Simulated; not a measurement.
Quartz-high SiO2 (high-temperature phase), treated with PBE-D3(BJ) (PAW).

Numerical settings: plane-wave cutoff 520 eV, scalar-relativistic PAW data made under PBE.

Computed at the level's own relaxed cell.

**Question.** Estimate the lattice parameter a and c axis length that the calculation returns.

**Answer.** 
- lattice parameter a = 5.081 Å
- c axis length = 5.569 Å

Note: symmetry holds this phase in the static calculation, where it need not be a minimum; held by symmetry at 0 K, a high-temperature phase can be a saddle point.

Static lattice: no zero-point or thermal effects.

The result took about 80 core-seconds (a rough figure).

The program is a first-principles code.
